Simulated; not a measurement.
A geometry from early in the relaxation of a constructed model of the (111)B surface of zinc-blende GaP, from a spin-polarised start, P-terminated, 2x2 Ga adatom at T1 (bottom of the slab: 3 H on 4 bottom sites).

Host crystal: zinc-blende GaP, with a band gap (PBE, scalar-relativistic without spin-orbit coupling).

```xyz
36
Lattice="7.7885 0.0000 0.0000 -3.8942 6.7450 0.0000 0.0000 0.0000 30.5000" Properties=species:S:1:pos:R:3 pbc="T T T"
Ga     1.9471     1.1242     9.6831
Ga     5.8413     1.1242     9.6831
Ga     0.0000     4.4967     9.6831
Ga     3.8942     4.4967     9.6831
P      0.0000     2.2483    10.4780
P      3.8942     2.2483    10.4780
P     -1.9471     5.6208    10.4780
P      1.9471     5.6208    10.4780
Ga     0.0000     2.2483    12.8627
Ga     3.8942     2.2483    12.8627
Ga    -1.9471     5.6208    12.8627
Ga     1.9471     5.6208    12.8627
P      0.0000     0.0000    13.6576
P      3.8942     0.0000    13.6576
P     -1.9471     3.3725    13.6576
P      1.9471     3.3725    13.6576
Ga     0.0000     0.0000    16.0424
Ga     3.8942     0.0000    16.0424
Ga    -1.9471     3.3725    16.0424
Ga     1.9471     3.3725    16.0424
P      1.9471     1.1242    16.8373
P      5.8413     1.1242    16.8373
P      0.0000     4.4967    16.8373
P      3.8942     4.4967    16.8373
Ga     1.9471     1.1242    19.2220
Ga     5.8413     1.1242    19.2220
Ga     0.0000     4.4967    19.2220
Ga     3.8942     4.4967    19.2220
P      0.0000     2.2483    20.0169
P      3.8942     2.2483    20.0169
P     -1.9471     5.6208    20.0169
P      1.9471     5.6208    20.0169
H      1.9471     1.1242     8.0931
H      5.8413     1.1242     8.0931
H      0.0000     4.4967     8.0931
Ga     0.0000     2.2483    22.4069
```

Model: 36-atom slab, 14.3 Å thick at the start with caps and adatoms, 3x3x1 mesh, Fermi-Dirac 0.025 eV, dipole correction, one frame; start symmetry kept, larger cells not searched; spin-polarised from one start with parallel moments (other orders not tried), no spin-orbit, no U.

Task: Which of the free atoms feel forces over three tenths of the largest in PBE, and what are they? Held atoms (counted from 1): 9, 10, 11, 12, 13, 14, 15, 16.

Result: 

| atom | Fx (eV/Å) | Fy | Fz |
|---|---|---|---|
| Ga4 | 0.00 | 0.00 | 1.62 |
| P29 | 0.00 | 0.00 | -0.65 |
| Ga1 | -0.19 | 0.11 | -0.59 |
| Ga2 | 0.19 | 0.11 | -0.59 |
| Ga3 | 0.00 | -0.22 | -0.59 |
| Ga36 | 0.00 | 0.00 | 0.54 |
